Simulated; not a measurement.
## (BeTe)6/(MgSe)6 zinc blende (001) superlattice on BeTe (MgSe held in this type, which need not be the stable form)

A (001) superlattice of 6 double layers of BeTe and 6 of MgSe (both in the zinc blende type), in-plane lattice that of BeTe; the cell holds Be6Te6Mg6Se6; its two interfaces are unlike, and offsets are their mean (MgSe held in this type, which need not be the stable form). Offsets are the edge of MgSe less that of BeTe.

Levels used, each named beside its values: PBE (plane waves to 420 eV, PAW); r2SCAN (plane waves to 500 eV, PAW); HSE06 (plane waves to 420 eV, PAW); HSE06 with spin-orbit coupling (plane waves to 420 eV, PAW). Geometries and values that name no level are of the first. Values not marked SOC have no spin–orbit coupling. Its k-point mesh 6×6×1, Fermi–Dirac width 0.01 eV. HSE06 ran on meshes of its own (4×4×1, 5×5×4, 5×5×3); its edges and gaps are taken over the mesh and over extra points off it, mostly where PBE has its edges.

The period is 36.26 Å and the in-plane lattice vector comes out as 4.005 Å. The strain of bulk MgSe held on this lattice, in plane and along the normal comes out as -5.52 %, then +6.79 %. The PBE gap of the superlattice over the mesh and listed points off it comes out as 1.42 eV and the HSE06 gap of the superlattice over the mesh and listed points off it is 2.18 eV. The r2SCAN gap of the superlattice over the mesh and listed points off it is 1.95 eV and the HSE06+SOC gap of the superlattice over the mesh and listed points off it is 1.96 eV. The valence offset, MgSe less BeTe (PBE) comes out as -1.34 eV and the valence offset, MgSe less BeTe (HSE06 edges on the PBE line-up) comes out as -1.54 eV. The conduction offset, MgSe less BeTe (HSE06 edges on the PBE line-up) comes out as -0.77 eV, the alignment (HSE06 edges on the PBE line-up) is type II (staggered) and the valence offset with the HSE06 line-up comes out as -1.57 eV. The conduction offset with the HSE06 line-up is -0.80 eV.

```xyz
24
Lattice="4.0051 0.0000 0.0000 0.0000 4.0051 0.0000 0.0000 0.0000 36.2582" Properties=species:S:1:pos:R:3 pbc="T T T"
Be     0.0000     0.0000    -0.0467
Te     2.0026     0.0000     1.3713
Be     2.0026     2.0026     2.7841
Te     0.0000     2.0026     4.1993
Be     0.0000     0.0000     5.6151
Te     2.0026     0.0000     7.0298
Be     2.0026     2.0026     8.4460
Te     0.0000     2.0026     9.8607
Be     0.0000     0.0000    11.2766
Te     2.0026     0.0000    12.6920
Be     2.0026     2.0026    14.1117
Te     0.0000     2.0026    15.5079
Mg     0.0000     0.0000    17.3941
Se     2.0026     0.0000    18.9967
Mg     2.0026     2.0026    20.6024
Se     0.0000     2.0026    22.2008
Mg     0.0000     0.0000    23.8033
Se     2.0026     0.0000    25.4019
Mg     2.0026     2.0026    27.0036
Se     0.0000     2.0026    28.6020
Mg     0.0000     0.0000    30.2038
Se     2.0026     0.0000    31.8014
Mg     2.0026     2.0026    33.4018
Se     0.0000     2.0026    35.0219
```
